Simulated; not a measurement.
Worked example: self-consistent single point of LiCl (Fm-3m, 2 atoms in the cell) in the unnamed code.

Computed with PBE0, PAW files made with PBE (plane waves; the unnamed code).

```xyz
2
Lattice="0.0000 2.5055 2.5055 2.5055 0.0000 2.5055 2.5055 2.5055 0.0000" Properties=species:S:1:pos:R:3 pbc="T T T"
Li     0.0000     0.0000     0.0000
Cl     2.5055     2.5055     2.5055
```

Reference input (self-consistent single point, DFT, PBE0, plane waves, PAW files made with PBE): basis.ecutwfc = 420 eV; kpoints.mp_grid.grid = 11 11 11; hamiltonian.xc = pbe0; hamiltonian.pseudopotentials = {kind: paw} (the program's default PAW files); scf.occupations.method = fixed. This run's input differs from it in these lines:

Unnamed-code input:
```diff
@@ -9,3 +9,3 @@
 basis:
-  ecutwfc: 420.0 eV
+  ecutwfc: 250.0 eV
 kpoints:
```

Log, with long lists cut:

```
   [... inner SCF lines left out ...]
SCF 1 stopped early in 3 iterations: F = -1287.775703 eV  dr2 = 2.46e-3
Functional: x = 0.75 pbe(κ = 0.804, μ = 0.2195149727645171) + 0.25 exact, c = pbe(β = 0.06672455060314922)
Exchange kernel: α = 0.2500, full range, Wigner–Seitz truncation, v(0) = 41800.1164 eV·Å³, q-mesh 11×11×11, nearest image of the exchange supercell L = 38.98 …
SCF 2 stopped early in 6 iterations: F = -1288.896887 eV  dr2 = 4.49e-7
hybrid outer 1: dexx = +2.060e-3 eV, tail = 5.21e-6 eV
Exchange kernel: α = 0.2500, full range, Wigner–Seitz truncation, v(0) = 41800.1164 eV·Å³, q-mesh 11×11×11, nearest image of the exchange supercell L = 38.98 …
SCF 3 converged in 3 iterations: F = -1288.896918 eV  dr2 = 7.94e-9
hybrid outer 2: dexx = +8.881e-8 eV, tail = 1.84e-8 eV, Δε = 1.65e-3 eV (about 1.13e-4 eV left of the loop's levels)
hybrid SCF converged: 2 outer / 9 inner (+3 warm-up), last move |dexx| = 8.88e-8 eV, tail = 1.84e-8 eV
Stability not checked (fock_operator)
Free energy (F): -1288.896918 eV
Frozen-core exchange: fock
Internal energy: -1288.896918 eV  (E = F + TS)
E sigma→0 (E₀):  -1288.896918 eV
Fermi energy:    0.962301 eV
--- Forces (eV/Å), atoms counted from 1 ---
  atom   1  Li    -0.00000000     0.00000000    -0.00000000
  atom   2  Cl     0.00000000    -0.00000000    -0.00000000
--- Stress (GPa, compression-positive) ---
        2.323406       0.000000       0.000000
       -0.000000       2.323406      -0.000000
        0.000000       0.000000       2.323406
  P = ⅓ Tr σ = 2.3234 GPa (23.234 kbar)
  The stress holds the Pulay correction. Without it, at fixed plane waves, as pw.x and ABINIT print it: P = 1.1634 GPa
```

The run converged, with 12 iterations in all over 3 SCF loops. Against the reference run the free energy goes up by 15.5 meV/atom, the pressure hardly changes (2.28 to 2.32 GPa) and the gap on the mesh goes from 8.892 to 8.912 eV.

The starting cell comes from a database of computed structures (which also holds hypothetical and non-ambient phases and stackings), without a prior relaxation at this level. Its lattice was rescaled by a random factor within 2.5 % of one. The unnamed code's pressure includes its estimate of the finite-basis (Pulay) stress. Without the estimate this run gives 1.16 GPa. The cutoff lies below the one recommended for these files.
